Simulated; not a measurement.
## ZnSiP2: uniaxial strain ε_xx = +0.75 %

The reference is ZnSiP2 in the chalcopyrite structure (space group I-42d, No. 122; a = 5.3064 Å, c = 10.3798 Å). Axes: x, y, z lie along a, b, c of the conventional cell.

The change: uniaxial strain ε_xx = +0.75 %, all other strain components held at zero, atoms relaxed at fixed cell.

The values are results of an electronic-structure code, LDA, PAW, cutoff 420 eV, scalar-relativistic without spin-orbit coupling, not measurements. k-mesh 9×9×9 (Γ-centred); smearing 0.05 eV (Fermi–Dirac).

| quantity | base | changed | shift |
|---|---|---|---|
| volume per atom | 18.27 Å³ | 18.40 Å³ | +0.137 Å³ |
| space group | I-42d (No. 122) | I2_12_12_1 (No. 24) | – |
| shortest interatomic distance | 2.242 Å | 2.246 Å | +0.004 Å |
| energy relative to the base (free energy F) | 0 meV/atom | +0.5 meV/atom | +0.5 meV/atom |
| pressure (mean of the normal stresses, compression positive) | 0.00 GPa | -0.72 GPa | -0.72 GPa |
| band gap | 1.11 eV | 1.10 eV | -0.01 eV |
| gap character | direct at Γ | direct at Γ | – |
| electron mass | 1.5 mₑ along c, 0.24 mₑ across (at Γ) | 1.5 mₑ along z, 0.24 mₑ across (at Γ) | – |
| valence-band top at Γ (three highest levels, from the VBM) | 0.00, -0.11, -0.11 eV | 0.00, -0.11, -0.16 eV | – |
| stress (xx, yy, zz, yz, xz, xy; compression positive) | – | (-1.14, -0.51, -0.52, 0.00, 0.00, 0.00) GPa | – |

Masses are band curvatures over ±0.01 Å⁻¹ around the edge. No phonon test of stability was made. k-point labels follow each cell's own Brillouin zone.
